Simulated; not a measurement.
**ScBiO3, response to strain**

Base system: ScBiO3 (space group R3c, No. 161; a cell from a computed database, its experimental status unchecked).

```
ScBiO3
1.0
    2.85652     1.64921     4.76837
   -2.85652     1.64921     4.76837
    0.00000    -3.29842     4.76837
Sc Bi O
2 2 6
Direct
  0.22092   0.22092   0.22092
  0.72092   0.72092   0.72092
  0.00285   0.00285   0.00285
  0.50285   0.50285   0.50285
  0.42736   0.87811   0.04919
  0.04919   0.42736   0.87811
  0.87811   0.04919   0.42736
  0.54919   0.37811   0.92736
  0.37811   0.92736   0.54919
  0.92736   0.54919   0.37811
```

Cartesian axes are those of the cell as printed.

Strains are applied to the cell and any free atomic positions relax.

All numbers come from plane-wave PAW DFT at the PBEsol level (unnamed code 420 eV), no spin-orbit coupling.

```csv
change,gap character,smallest direct gap,band gap
base,"indirect, k = (0.286, -0.429, -0.429) in the run's primitive reciprocal basis → F",3.16 eV,3.08 eV
isotropic strain −2.05 %,"indirect, k = (0.286, -0.429, -0.429) in the run's primitive reciprocal basis → F",3.09 eV,3.05 eV
uniaxial strain ε_xx = +1.28 %,"indirect, k = (0.429, 0.429, -0.286) in the run's primitive reciprocal basis → Y₂",3.14 eV,3.05 eV
tensor shear ε_xz = +0.52 %,"indirect, k = (0.429, -0.286, 0.429) in the run's primitive reciprocal basis → V",3.14 eV,3.06 eV
```

With Bi present, leaving out spin-orbit coupling can change the band edges. No phonon test of stability was made. All final runs are without spin polarisation. Labels are those of the standard path for the cell's own space group.
